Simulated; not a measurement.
Functionals compared on CO on the 1x1 (0001) surface of corundum (cut with top plane Al), one in a 1x1 cell, started at the site 'top Al', in the program (plane waves, PAW). The structure was relaxed with PBE; the other rows are single points on it, each with its references at the same level. Cutoff 420 eV (500 eV for r2SCAN). HSE06 used the coarser mesh 4x4x1.

Host crystal: corundum, with a band gap (PBE, scalar-relativistic without spin-orbit coupling).

Slab: 22 atoms, 6.7 Å thick at the start under the adsorbate (thin: gaps and levels are the slab's own); k 6x6x1, smearing 0.01 eV, dipole-corrected; 9 atoms held, the rest relaxed; symmetry of the start imposed; no spin, no spin-orbit, no U, no dispersion correction. At the end it is bonded to Al. In PBE it is, or lies within 0.03 eV of, the lowest of the starts that converged. These notes are the PBE run's. Adsorption energies are against CO(g). A negative adsorption energy means that the adsorbate is more stable on the surface than in its reference.

A dash marks a value that is undefined for that row or was read on another mesh.

```tsv
functional	adsorption energy (eV)	gap of the slab on its k-mesh (eV)	highest filled level below the top vacuum level (eV)	rough cost of the single point
PBE	-0.43	2.05	4.60	–
RPBE	-0.28	2.03	4.47	very roughly 40 core-seconds
r2SCAN	…	…	…	very roughly 60 core-seconds
HSE06	-0.39	–	–	about 9 core-minutes (a rough figure)
```

**Question.** Some entries are withheld; supply them.

**Answer.** 
- r2SCAN, adsorption energy (eV): -0.51
- r2SCAN, gap of the slab on its k-mesh (eV): 2.49
- r2SCAN, highest filled level below the top vacuum level (eV): 4.87

The program is a quantum-chemistry and plane-wave code.
